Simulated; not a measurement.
Consider a periodic stack without vacuum, epsilon TaN (1 1 0) on rutile TiO2 (1 0 0) (film strained to the substrate, started from cuts of the bulks and a machine-learned relaxation; slabs Ti12O20 and Ta12N12, which can lie off the formulas): substrate slab Ti12O20, film Ta12N12, surface cells [[0, -1], [2, -1]] and [[1, 0], [1, 1]], film strained by +1.5 and +2.6 %, outermost planes Ti/Ti and Ta/N as cut, which need not be the usual terminations and can put a slab off its formula. Its start:

```yaml
crystal:
  lattice:
    - [2.96382, 0.00000, -0.05290]
    - [2.96382, 9.28699, -0.11963]
    - [-1.49123, 0.57212, 24.02063]
  atoms:
    - { symbol: Ti, position: [0.95123, 0.99603, 0.11054] }
    - { symbol: Ti, position: [0.47384, 0.46682, 0.10737] }
    - { symbol: Ti, position: [0.13724, 0.23336, 0.00715] }
    - { symbol: Ti, position: [0.63311, 0.74060, 0.02177] }
    - { symbol: O, position: [0.32694, 0.08653, 0.07048] }
    - { symbol: O, position: [0.82984, 0.58057, 0.06829] }
    - { symbol: O, position: [0.55960, 0.33218, 0.04893] }
    - { symbol: O, position: [0.05104, 0.84473, 0.05586] }
    - { symbol: Ti, position: [0.12166, 0.96548, 0.30350] }
    - { symbol: Ti, position: [0.59123, 0.48346, 0.30271] }
    - { symbol: Ti, position: [0.28766, 0.22827, 0.21108] }
    - { symbol: Ti, position: [0.77148, 0.73173, 0.20235] }
    - { symbol: O, position: [0.84522, 0.13966, 0.17095] }
    - { symbol: O, position: [0.34829, 0.63424, 0.16798] }
    - { symbol: O, position: [0.08169, 0.38390, 0.14743] }
    - { symbol: O, position: [0.57570, 0.89141, 0.15044] }
    - { symbol: O, position: [0.47439, 0.07740, 0.26809] }
    - { symbol: O, position: [0.97105, 0.58199, 0.26744] }
    - { symbol: O, position: [0.70387, 0.33200, 0.24616] }
    - { symbol: O, position: [0.20852, 0.82734, 0.24624] }
    - { symbol: Ti, position: [0.17186, 0.97801, 0.49294] }
    - { symbol: Ti, position: [0.83024, 0.46214, 0.49600] }
    - { symbol: Ti, position: [0.41485, 0.22755, 0.39654] }
    - { symbol: Ti, position: [0.92357, 0.72172, 0.40356] }
    - { symbol: O, position: [0.99006, 0.12194, 0.36505] }
    - { symbol: O, position: [0.51367, 0.62121, 0.36832] }
    - { symbol: O, position: [0.22099, 0.37970, 0.34233] }
    - { symbol: O, position: [0.73492, 0.87448, 0.34487] }
    - { symbol: O, position: [0.56186, 0.08605, 0.46396] }
    - { symbol: O, position: [0.16564, 0.58274, 0.47077] }
    - { symbol: O, position: [0.83375, 0.32266, 0.44052] }
    - { symbol: O, position: [0.37102, 0.82019, 0.44439] }
    - { symbol: Ta, position: [0.63804, 0.91377, 0.59466] }
    - { symbol: Ta, position: [0.42766, 0.57886, 0.59819] }
    - { symbol: Ta, position: [0.75508, 0.25363, 0.57463] }
    - { symbol: N, position: [0.95809, 0.60409, 0.65793] }
    - { symbol: N, position: [0.69045, 0.90299, 0.68148] }
    - { symbol: N, position: [0.38816, 0.15961, 0.62212] }
    - { symbol: Ta, position: [0.21467, 0.36958, 0.67652] }
    - { symbol: Ta, position: [0.02094, 0.07300, 0.68164] }
    - { symbol: Ta, position: [0.35611, 0.74650, 0.69987] }
    - { symbol: N, position: [0.48104, 0.15342, 0.73685] }
    - { symbol: N, position: [0.22578, 0.43002, 0.76381] }
    - { symbol: N, position: [0.92895, 0.72713, 0.76606] }
    - { symbol: Ta, position: [0.71953, 0.95312, 0.78789] }
    - { symbol: Ta, position: [0.61371, 0.57310, 0.79958] }
    - { symbol: Ta, position: [0.90801, 0.26158, 0.78426] }
    - { symbol: N, position: [0.15942, 0.58309, 0.86623] }
    - { symbol: N, position: [0.84739, 0.90152, 0.87367] }
    - { symbol: N, position: [0.52845, 0.19150, 0.84515] }
    - { symbol: Ta, position: [0.41154, 0.36477, 0.90241] }
    - { symbol: Ta, position: [0.18908, 0.07276, 0.89467] }
    - { symbol: Ta, position: [0.53593, 0.73544, 0.90217] }
    - { symbol: N, position: [0.66783, 0.14791, 0.95446] }
    - { symbol: N, position: [0.90377, 0.40803, 0.95208] }
    - { symbol: N, position: [0.09955, 0.72148, 0.96406] }
```

The start was prepared with a machine-learned potential, and the result is one local minimum, with the in-plane cell held and forces under 0.04 eV/Å; the film can end far from its bulk form.

Computed with PBE (plane waves to 420 eV, PAW). Scalar-relativistic, without spin–orbit coupling; the runs are not spin-polarised; PBE gaps are too small against experiment. Its k-point mesh 9×3×1, Fermi–Dirac width 0.05 eV.

Question: Predict the relaxed interface.

Answer: 
| Quantity | Result |
|---|---|
| interface area | 27.5 Å² |
| period | 24.51 Å |
| heights between the nearest atoms of the two slabs at the two interfaces | 1.81 and 0.86 Å |
| Ta–Ti contacts across the interfaces within 1.22 times the sum of covalent radii | 12, mean 3.15 Å |
| N–Ti contacts across the interfaces within 1.22 times the sum of covalent radii | 5, mean 2.03 Å |
| O–Ta contacts across the interfaces within 1.22 times the sum of covalent radii | 1, mean 2.00 Å |
